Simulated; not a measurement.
Consider this model of amorphous Ta16O46H2 on rock-salt TaN (001). The frame is taken from a snapshot of dynamics held at 300 K (mean kinetic temperature of the stretch 300 K), run with the CHGNet potential and a short-range wall. O and N atoms were pushed apart under 1.9 Å during the dynamics, to hinder bonds among them. The film was packed at a set density and make-up, and crystal atoms are held in the hot stages. The stretch lasted under a few ps.

```
CELL_PARAMETERS angstrom
      8.83435     0.00000     0.00000
      0.00000     8.83435     0.00000
      0.00000     0.00000    19.65613
ATOMIC_POSITIONS crystal
  N  0.27185 0.25366 0.01537
  N  0.00792 0.00160 0.01901
  N  0.24832 0.75215 0.01392
  N  0.02397 0.50177 0.01681
  N  0.75757 0.24574 0.01895
  N  0.50929 0.99361 0.02687
  N  0.77109 0.75214 0.01941
  N  0.51627 0.47650 0.02580
  N  0.25000 0.00000 0.12762
  N  0.00000 0.25000 0.12762
  N  0.25000 0.50000 0.12762
  N  0.00000 0.75000 0.12762
  N  0.75000 0.00000 0.12762
  N  0.50000 0.25000 0.12762
  N  0.75000 0.50000 0.12762
  N  0.50000 0.75000 0.12762
  N  0.25000 0.25000 0.23999
  N  0.00000 0.00000 0.23999
  N  0.25000 0.75000 0.23999
  N  0.00000 0.50000 0.23999
  N  0.75000 0.25000 0.23999
  N  0.50000 0.00000 0.23999
  N  0.75000 0.75000 0.23999
  N  0.50000 0.50000 0.23999
  N  0.26994 0.03989 0.34709
  N  0.00394 0.27054 0.35258
  N  0.24952 0.52092 0.34120
  N  0.01350 0.76225 0.35960
  N  0.76558 0.02864 0.35553
  N  0.51643 0.26871 0.35448
  N  0.77697 0.52970 0.34816
  N  0.52255 0.77894 0.34484
  Ta 0.01165 0.24965 0.01973
  Ta 0.24588 0.01188 0.02302
  Ta 0.03018 0.75799 0.99389
  Ta 0.26735 0.48341 0.01366
  Ta 0.52809 0.23876 0.01974
  Ta 0.76723 0.98490 0.01558
  Ta 0.48743 0.73372 0.02570
  Ta 0.78047 0.49973 0.01294
  Ta 0.00000 0.00000 0.12762
  Ta 0.25000 0.25000 0.12762
  Ta 0.00000 0.50000 0.12762
  Ta 0.25000 0.75000 0.12762
  Ta 0.50000 0.00000 0.12762
  Ta 0.75000 0.25000 0.12762
  Ta 0.50000 0.50000 0.12762
  Ta 0.75000 0.75000 0.12762
  Ta 0.00000 0.25000 0.23999
  Ta 0.25000 0.00000 0.23999
  Ta 0.00000 0.75000 0.23999
  Ta 0.25000 0.50000 0.23999
  Ta 0.50000 0.25000 0.23999
  Ta 0.75000 0.00000 0.23999
  Ta 0.50000 0.75000 0.23999
  Ta 0.75000 0.50000 0.23999
  Ta 0.03698 0.00789 0.34453
  Ta 0.27175 0.27543 0.36116
  Ta 0.00865 0.50695 0.36591
  Ta 0.26078 0.76867 0.34637
  Ta 0.51884 0.02729 0.35314
  Ta 0.74759 0.26889 0.35145
  Ta 0.52831 0.52461 0.34743
  Ta 0.77364 0.79488 0.36067
  Ta 0.20424 0.91502 0.51617
  Ta 0.72302 0.26698 0.73769
  Ta 0.65077 0.99971 0.82953
  Ta 0.03101 0.57090 0.57271
  Ta 0.40857 0.32646 0.84989
  Ta 0.85200 0.59259 0.83933
  Ta 0.99847 0.23736 0.48080
  Ta 0.78608 0.81272 0.67456
  Ta 0.42321 0.64245 0.63480
  Ta 0.35510 0.29183 0.60965
  Ta 0.53373 0.74594 0.48409
  Ta 0.64276 0.11340 0.55294
  Ta 0.44876 0.72194 0.83790
  Ta 0.12967 0.80695 0.74116
  Ta 0.99729 0.15405 0.63742
  Ta 0.03956 0.19457 0.82506
  O  0.52967 0.19648 0.77703
  O  0.21700 0.28891 0.45429
  O  0.79873 0.18788 0.82527
  O  0.85651 0.64146 0.61457
  O  0.45499 0.42924 0.66707
  O  0.74497 0.46715 0.75693
  O  0.37285 0.80764 0.56349
  O  0.49262 0.28096 0.52022
  O  0.31931 0.80196 0.44553
  O  0.48207 0.12402 0.62335
  O  0.17741 0.10434 0.56517
  O  0.22983 0.27193 0.80761
  O  0.75282 0.22428 0.63916
  O  0.59531 0.71357 0.68745
  O  0.73851 0.98661 0.73616
  O  0.92253 0.72923 0.75418
  O  0.56142 0.61772 0.56080
  O  0.99895 0.34271 0.57306
  O  0.55581 0.00388 0.47795
  O  0.04803 0.19755 0.91855
  O  0.09467 0.98706 0.78982
  O  0.73957 0.49469 0.91175
  O  0.67409 0.75079 0.82877
  O  0.73832 0.97602 0.92231
  O  0.31236 0.46451 0.91557
  O  0.00379 0.94092 0.66263
  O  0.69906 0.91604 0.60216
  O  0.05686 0.01014 0.44877
  O  0.19481 0.23544 0.66681
  O  0.46991 0.50429 0.80865
  O  0.06255 0.77521 0.54153
  O  0.95975 0.70512 0.90543
  O  0.29710 0.79836 0.68230
  O  0.00187 0.50381 0.47240
  O  0.26579 0.50275 0.57772
  O  0.45027 0.93041 0.80499
  O  0.23217 0.72339 0.81644
  O  0.47109 0.72813 0.92853
  O  0.50856 0.20711 0.91890
  O  0.78858 0.26656 0.45615
  O  0.95332 0.22644 0.72971
  O  0.47759 0.56024 0.44098
  O  0.10360 0.58461 0.67883
  O  0.87452 0.11156 0.54449
  O  0.98329 0.42694 0.82716
  O  0.74006 0.76295 0.46242
  H  0.04884 0.50228 0.70222
  H  0.53117 0.38326 0.50622
```

All values below come from PBE, scalar-relativistic without spin-orbit coupling (plane waves to 420 eV, PAW). Sampling: a 2×2×1 Γ-centred mesh; Fermi-Dirac width 0.1 eV; no spin polarisation.

Task: What static pressure (without the ions' kinetic part) does the frame have on this sampling and cutoff?

Result: 0.18 GPa

Task: Give the DFT forces beside those of the CHGNet potential, and the mean absolute difference of the components.

Result: 
```
atom     Fx     Fy     Fz  Fx CHGNet  Fy CHGNet  Fz CHGNet
----  -----  -----  -----  ---------  ---------  ---------
N1    -0.63  -1.46   0.30      -0.47      -0.76       0.78
N2    -0.48  -1.21  -1.34       0.04      -0.63       0.04
N3     0.96   0.07   0.21       0.11       0.00       0.56
N4    -0.62   0.59  -1.06      -0.27       0.15       0.04
N5     1.43   0.02  -1.10       0.83       0.13      -0.02
N6    -0.36  -0.49  -2.07      -0.25      -0.39      -0.60
N7    -0.13  -1.27   0.11      -0.06      -0.69       0.41
N8     0.36   1.11  -1.89       0.32       0.67      -0.51
N9     0.23  -0.28   0.28      -0.05      -0.05       0.21
N10    0.06   0.01   0.94      -0.05       0.01       0.15
N11    0.11  -0.07  -0.33      -0.04      -0.01      -0.27
N12    0.10   0.07  -0.90       0.18       0.00      -0.38
N13   -0.08  -0.21   0.33       0.17      -0.03       0.11
N14   -0.10  -0.02   0.69       0.08      -0.08       0.37
N15   -0.09  -0.09  -0.79       0.24       0.04      -0.39
N16    0.40   0.35   2.58       0.07       0.06       0.97
N17    0.16   0.30   0.75       0.03       0.21       0.39
N18   -0.33  -0.02  -1.46      -0.05       0.11      -0.37
N19    0.09  -0.38  -1.33       0.06       0.05      -0.22
N20    0.27   0.23   1.05       0.06       0.05       0.64
N21    0.23   0.13   0.00       0.15       0.05       0.14
N22   -0.02  -0.02   1.12       0.08       0.23       0.60
N23    0.16   0.23   1.13       0.24       0.21       0.52
N24   -0.20   0.11  -0.16       0.04       0.06       0.15
N25    0.41  -0.71   0.91       0.53      -0.63       0.07
N26    0.70  -0.92   0.97       0.44      -0.22       0.27
N27    0.01  -0.49   2.10       0.05      -0.16       0.78
N28    0.01  -0.06  -0.31       0.09      -0.10      -0.51
N29    0.41  -0.46  -0.08       0.11      -0.32      -0.38
N30   -1.97   0.97   1.09      -0.57       0.14      -0.13
N31   -0.76  -0.50   0.86      -0.08      -0.15       0.26
N32   -0.10  -0.30   1.37       0.02       0.07       0.30
Ta33  -0.61  -0.31  -1.35       0.03       0.14      -0.46
Ta34   0.47   0.04   0.17       0.17       0.01      -0.11
Ta35  -2.28  -0.83   0.87      -0.62       0.11       0.93
Ta36  -0.49   0.48  -0.72      -0.16       0.41      -0.56
Ta37  -0.73   0.03  -0.79      -0.53      -0.23      -0.50
Ta38   0.00   0.47   0.78      -0.09      -0.01       0.38
Ta39   0.61   0.05  -1.35       0.59       0.28       0.08
Ta40  -1.12  -0.01  -0.12      -0.38       0.16      -0.37
Ta41   0.24  -0.08   0.56      -0.02      -0.21       0.25
Ta42  -0.05   0.30  -0.25      -0.10       0.01      -0.09
Ta43   0.44   0.00  -0.26      -0.07       0.19      -0.01
Ta44   0.35  -0.11   0.11      -0.34      -0.09       0.00
Ta45   0.24   0.26   1.43      -0.02       0.02       0.48
Ta46   0.58   0.19   0.25       0.20       0.04       0.29
Ta47  -0.09   0.53   1.69      -0.05       0.04       0.59
Ta48   0.54  -0.17   0.10       0.28      -0.11      -0.14
Ta49   0.36   0.48   0.01       0.05       0.15      -0.03
Ta50   0.53  -0.17   0.37       0.22       0.02      -0.24
Ta51   0.24   0.10   1.62      -0.10      -0.06       0.18
Ta52   0.10   0.13  -1.74      -0.12      -0.15      -0.39
Ta53   0.32   0.03   0.99       0.02      -0.03      -0.01
Ta54  -0.03   0.48   0.65      -0.03       0.01       0.19
Ta55   0.37   0.06  -1.45       0.12       0.07      -0.09
Ta56   0.27   0.19  -0.20       0.22       0.07      -0.10
Ta57  -1.29  -0.08   1.68      -0.92      -0.14       0.51
Ta58   0.55   0.23  -0.64      -0.11       0.24      -0.41
Ta59  -0.61   1.93   0.28      -0.10       0.56       0.19
Ta60  -0.97   0.71   0.17      -0.28       0.24      -0.35
Ta61  -0.32  -0.11  -1.09       0.16      -0.16      -0.07
Ta62   1.07   0.16   0.04       0.37       0.00       0.20
Ta63   0.03  -1.24  -0.42      -0.12      -0.26      -0.48
Ta64   0.50  -1.61  -0.52       0.02      -0.39      -0.31
Ta65  -0.16  -0.25  -0.23       0.22       0.16      -0.12
Ta66  -0.35   0.45  -0.70       0.09       0.48      -0.80
Ta67   0.81  -0.02  -0.29       0.62       0.21      -0.34
Ta68   0.70  -1.23  -0.20       0.73      -1.15      -0.13
Ta69   0.26   1.23   0.81       0.68       0.50       0.80
Ta70  -0.42  -2.21  -0.44      -0.14      -1.75      -0.66
Ta71  -0.22   0.50  -0.41       0.16       0.51      -0.43
Ta72  -1.07  -0.31  -0.18      -0.78      -0.50      -0.06
Ta73  -0.19   0.27  -0.07      -0.25       0.32       0.56
Ta74  -1.24   0.91   0.12      -0.95       0.64       0.13
Ta75  -0.92  -0.14   0.73      -0.58       0.35       0.56
Ta76   1.37  -0.81   0.38       0.99      -0.50       0.51
Ta77  -0.02  -1.71  -0.55      -0.26      -1.15      -1.04
Ta78  -0.38  -0.29   0.31      -0.51      -0.13       0.22
Ta79  -0.53  -0.13  -0.18      -0.47       0.05      -0.36
Ta80  -1.53   0.12   0.58      -1.73      -0.22       0.05
O81    0.97   0.53   0.65       0.55       0.14       0.69
O82   -0.39  -0.64   0.14      -0.42      -0.24      -0.04
O83   -0.55  -1.02   1.03      -0.73      -1.04       1.11
O84   -0.15   0.02   0.14      -0.31       0.11       0.14
O85    0.45   0.02   0.15       0.27       0.17       0.07
O86   -0.16  -0.37  -0.09      -0.16       0.04       0.00
O87    0.13   0.98  -0.25       0.06       0.75      -0.42
O88    0.72   1.39   0.49       0.54       1.25       0.09
O89   -0.70   0.87  -0.09      -0.43       0.53      -0.43
O90    0.47  -0.54  -0.52       0.39      -0.77      -0.26
O91    0.02  -0.38  -1.05      -0.16      -0.39      -0.96
O92    1.07  -0.15  -0.61       0.99      -0.05      -0.74
O93    0.52   0.20   0.61       0.46       0.19       0.56
O94   -0.33  -0.28   0.38      -0.22      -0.18       0.23
O95   -0.41  -0.35   1.22      -0.36       0.02       1.01
O96   -0.36  -0.10   0.39      -0.60      -0.09       0.30
O97    0.65  -0.39   0.31       0.84      -0.59      -0.23
O98    0.32   0.30   0.21       0.15       0.21       0.37
O99   -0.39  -0.62  -0.45      -0.02      -0.55      -0.09
O100  -0.34  -0.04   0.23      -0.22      -0.16       0.61
O101  -0.18   1.44   0.86      -0.12       1.28       0.71
O102   0.54   0.59   0.37       0.10       0.30       0.45
O103  -0.01   1.15  -0.28      -0.12       0.87      -0.03
O104  -0.78   0.30  -3.27      -0.50       0.11      -1.84
O105  -0.25  -0.71   0.26      -0.15      -0.48       0.11
O106  -0.56  -0.01  -0.30      -0.44       0.03      -0.32
O107  -0.11   1.33  -1.17      -0.18       1.05      -1.17
O108   0.44   1.02   0.85       0.11       0.71       0.40
O109  -0.35   0.29   0.48      -0.20       0.37       0.59
O110   0.48   1.38  -0.46       0.26       1.26      -0.23
O111   0.52  -0.04   0.05       0.00      -0.13      -0.17
O112   1.38   1.12   0.14       0.45       0.41      -0.38
O113   0.54  -0.48  -0.12       0.53      -0.31      -0.28
O114   0.17  -0.31  -1.31       0.05       0.00      -0.30
O115  -0.19   0.23  -0.18      -0.07       0.35      -0.28
O116   0.52  -0.05   1.15       0.49      -0.17       0.64
O117  -0.09  -0.36  -0.20       0.27      -0.61       0.17
O118   0.03   0.50  -1.69       0.00       0.23      -0.20
O119  -0.10   0.07  -1.07       0.07       0.02      -0.79
O120  -0.31   0.20  -0.70      -0.32       0.35      -0.65
O121  -0.35   0.22  -1.71      -0.12       0.11      -1.47
O122   0.58  -0.06   1.34       0.23      -0.23       0.38
O123   0.16  -0.41  -0.27       0.28      -0.54      -0.34
O124   0.77  -1.31   0.92       0.38      -1.44       0.73
O125   0.20   0.49   0.32       0.22       0.53       0.33
O126   0.15   0.23  -1.43       0.19       0.02      -0.63
H127   0.23   0.60   0.17       0.11       0.48       0.16
H128  -0.52  -0.61  -0.17      -0.33      -0.70      -0.02
```
(forces in eV/Å)
Mean absolute difference 0.315 eV/Å against an r.m.s. DFT component of 0.73 eV/Å.
